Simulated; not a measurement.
## CaS, response to strain

The reference is CaS in the rock salt structure (space group Fm-3m, No. 225; a = 5.712 Å). Axes: x, y, z lie along the cube axes.

Strains are applied to the cell and any free atomic positions relax; under biaxial strain the out-of-plane vector relaxes too.

Level of theory: plane-wave PAW DFT at the PBE level (unnamed code 420 eV), no spin-orbit coupling.

Notes on the quantities. energy relative to the base: free energy F.

| biaxial strain, plane normal [111], relaxed out of plane (%) | energy relative to the base (meV/atom) |
|---|---|
| -2.5 | 10.7 |
| -2.08 | 7.3 |
| -1.67 | 4.7 |
| -1.25 | 2.6 |
| -0.83 | ? |
| -0.42 | 0.3 |
| 0 | 0.0 |

Question: Fit ΔE = Aε² + Bε³ (ε in %) to the rows shown and predict the withheld row.

Answer: Least squares on the printed values gives A = 1.61 and B = -0.038 meV/atom (largest residual 0.0 meV/atom); this predicts 1.1 meV/atom, and the run gives 1.1 meV/atom, in agreement.

Whether these cells are dynamically stable was not tested.
